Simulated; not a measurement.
Consider SiC in the zinc blende structure (space group F-43m, No. 216; a = 4.380 Å). Axes: x, y, z lie along the cube axes.

Computed with PBE (plane waves to 420 eV, PAW, scalar-relativistic without spin-orbit coupling), earlier PAW set.

Strains are applied to the cell and any free atomic positions relax; under stress the whole cell relaxes.

One change was made to it. Results:

The smallest direct gap decreases by 0.04 eV (4.53 eV → 4.49 eV); the energy rises by 6.2 meV/atom.

Problem. Which of these changes matches the shifts?
A. uniaxial stress, 8 GPa tension along x
B. isotropic strain +0.54 %
C. strain tensor (xx, yy, zz, yz, xz, xy) = (−1.85, +0.79, +2.64, +0.54, +0.34, −0.31) %
D. isotropic strain −5.19 %

Solution. A, uniaxial stress, 8 GPa tension along x. For comparison, the energy relative to the base in the other runs: isotropic strain −5.19 % gives +197 meV/atom; strain tensor (xx, yy, zz, yz, xz, xy) = (−1.85, +0.79, +2.64, +0.54, +0.34, −0.31) % gives +12 meV/atom; isotropic strain +0.54 % gives +1.8 meV/atom.

Stability under load was not tested beyond the relaxation.

The program is an electronic-structure code.
